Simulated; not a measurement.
Step 2 of the relaxation of Co interstitial in silicon, charge 0: positions (Å) and forces (eV/Å). These are PBE, PAW (plane waves to 420 eV) values and carry that method's errors. 2×2×2 shifted k-points, spin-polarised from a moment of 1 μB. The relaxation began from the geometry relaxed at the charge before, with small random moves. Other starts of this defect can end lower.

```
65
Lattice="10.9400 0.0000 0.0000 0.0000 10.9400 0.0000 0.0000 0.0000 10.9400" Properties=species:S:1:pos:R:3:forces:R:3 pbc="T T T"
Si    -0.0017    -0.0006    -0.0011    0.0109   -0.0166    0.0193
Si     0.0098     2.7292     2.7321    0.0068   -0.0029   -0.0019
Si     1.3698     1.3622     1.3632   -0.0183   -0.0143   -0.0004
Si     1.3729     4.1076     4.0964    0.0747   -0.0807    0.0123
Si     2.7418     0.0079     2.7320    0.0154    0.0357    0.0200
Si     2.7400     2.7346     0.0136    0.0397    0.0117    0.0181
Si     4.1057     1.3877     4.1032    0.0431   -0.1372   -0.0352
Si     4.1008     4.1011     1.4001    0.0219   -0.0242   -0.0919
Si    -0.0014    -0.0029     5.4655   -0.0203    0.0004    0.0032
Si    -0.0001     2.7407     8.2099   -0.0039   -0.0014    0.0115
Si     1.3503     1.3544     6.8515    0.0285    0.0251   -0.0337
Si     1.3808     4.1016     9.5747   -0.0369    0.0121    0.0007
Si     2.7407    -0.0020     8.2036   -0.0069   -0.0092    0.0164
Si     2.7225     2.7030     5.4867   -0.1188    0.0969    0.0391
Si     4.1008     1.3728     9.5698   -0.0124    0.0068    0.0135
Si     4.1075     4.0994     6.8150   -0.0028    0.0451    0.0156
Si    -0.0033     5.4660    -0.0049    0.0217   -0.0054   -0.0012
Si    -0.0032     8.2099     2.7412   -0.0024    0.0170   -0.0046
Si     1.3506     6.8609     1.3465   -0.0675    0.0133   -0.0312
Si     1.3777     9.5765     4.1027   -0.0075   -0.0371   -0.0070
Si     2.6962     5.5001     2.6957    0.0750   -0.0239    0.1186
Si     2.7419     8.2106    -0.0083   -0.0014   -0.0049   -0.0169
Si     4.0943     6.8112     4.1045   -0.0132    0.0742   -0.0911
Si     4.1032     9.5697     1.3692   -0.0007    0.0135    0.0120
Si     0.0173     5.4697     5.4739   -0.0670    0.0360    0.0229
Si    -0.0012     8.2050     8.2069    0.0033   -0.0039   -0.0006
Si     1.3694     6.8419     6.8422   -0.0018   -0.0038    0.0206
Si     1.3677     9.5752     9.5702   -0.0200   -0.0016   -0.0046
Si     2.7398     5.4672     8.1940    0.0103   -0.0198   -0.0381
Si     2.7378     8.1931     5.4691   -0.0093    0.0115   -0.0064
Si     4.1012     6.8267     9.5722    0.0098    0.0133    0.0145
Si     4.1010     9.5690     6.8320    0.0058    0.0046   -0.0018
Si     5.4608    -0.0030    -0.0059    0.0113   -0.0163   -0.0111
Si     5.5050     2.7120     2.7251   -0.0771   -0.0947   -0.1594
Si     6.8514     1.3496     1.3484   -0.0231    0.0399    0.0378
Si     6.8257     4.1024     4.0945    0.1206    0.0573    0.1368
Si     8.2018    -0.0042     2.7389    0.0227   -0.0031    0.0047
Si     8.2064     2.7372    -0.0042    0.0011    0.0103   -0.0118
Si     9.5691     1.3737     4.1036    0.0015   -0.0236   -0.0117
Si     9.5731     4.0997     1.3728    0.0018    0.0086   -0.0138
Si     5.4677     0.0060     5.4723   -0.0327    0.0288   -0.0088
Si     5.4675     2.7328     8.1944   -0.0099    0.0103    0.0023
Si     6.8361     1.3595     6.8447    0.0125   -0.0016   -0.0109
Si     6.8244     4.1011     9.5753    0.0270   -0.0052   -0.0034
Si     8.2068    -0.0029     8.2061    0.0116    0.0020    0.0150
Si     8.1928     2.7300     5.4772   -0.0420    0.0294   -0.0362
Si     9.5748     1.3675     9.5731   -0.0215   -0.0101   -0.0212
Si     9.5721     4.1013     6.8320    0.0216    0.0077    0.0051
Si     5.4633     5.4668     0.0150   -0.0165   -0.0047    0.0269
Si     5.4611     8.1930     2.7365   -0.0052   -0.0367    0.0208
Si     6.8348     6.8443     1.3621   -0.0024   -0.0251    0.0201
Si     6.8257     9.5711     4.1025    0.0166   -0.0163   -0.0050
Si     8.1965     5.4734     2.7287   -0.0276    0.0122   -0.0107
Si     8.2030     8.2051    -0.0013    0.0158    0.0192   -0.0170
Si     9.5725     6.8284     4.1043    0.0258    0.0099    0.0060
Si     9.5694     9.5728     1.3680    0.0106   -0.0059   -0.0097
Si     5.4954     5.5022     5.4877   -0.0276   -0.1035    0.0362
Si     5.4603     8.2036     8.2075    0.0199    0.0174    0.0168
Si     6.8551     6.8531     6.8534    0.0036   -0.0020   -0.0134
Si     6.8351     9.5716     9.5704    0.0128   -0.0111    0.0038
Si     8.2049     5.4616     8.2096   -0.0017    0.0179    0.0067
Si     8.2084     8.2101     5.4659   -0.0117   -0.0144   -0.0102
Si     9.5707     6.8354     9.5718   -0.0125    0.0152   -0.0007
Si     9.5737     9.5710     6.8372    0.0092    0.0160    0.0084
Co     4.0918     4.1095     4.0814    0.0101    0.0418    0.0158
```

The cell's energy here lies 0.009 eV above the relaxed end, reached after 6 steps.
